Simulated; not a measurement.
# ZrN, thickness series

Start from ZrN in the rock salt structure (space group Fm-3m, No. 225; a = 4.5947 Å). Axes: x, y, z lie along the cube axes.

Free-standing slabs normal to the z axis with 15 Å of vacuum; in-plane cell held at bulk.

The values are results of plane-wave PAW DFT at the PBE level (unnamed code 420 eV), scalar-relativistic without spin-orbit coupling, not measurements.

Notes on the quantities. excess energy per area of both faces: slab less bulk energy over the cell's area: twice a surface energy (uncertain by up to 0.2 J/m²); layer's space group: with vacuum.

| case | excess energy per area of both faces | thickness between the outermost nuclei | layer's space group | shortest interatomic distance |
|---|---|---|---|---|
| base | – | – | – | 2.297 Å |
| 1 layer | 3.60 J/m² | – | P4/mmm (No. 123) | 2.297 Å |
| 2 layers | ___ | 2.36 Å | P4/nmm (No. 129) | 2.242 Å |
| 3 layers | 2.7 J/m² | 4.75 Å | P4/mmm (No. 123) | 2.161 Å |
| 4 layers | 2.8 J/m² | 6.96 Å | P4/nmm (No. 129) | 2.143 Å |
| 5 layers | 2.8 J/m² | 9.31 Å | P4/mmm (No. 123) | 2.179 Å |
| 6 layers | ___ | 11.59 Å | P4/nmm (No. 129) | 2.142 Å |
| 7 layers | 2.8 J/m² | 13.89 Å | P4/mmm (No. 123) | 2.168 Å |

**Question.** Complete the table.

**Answer.** 
- 2 layers, excess energy per area of both faces: 2.8 J/m²
- 6 layers, excess energy per area of both faces: 2.7 J/m²

The excess energy carries the mismatch between the slab's and the bulk's meshes. No symmetry-breaking start was tried, so stability is untested.
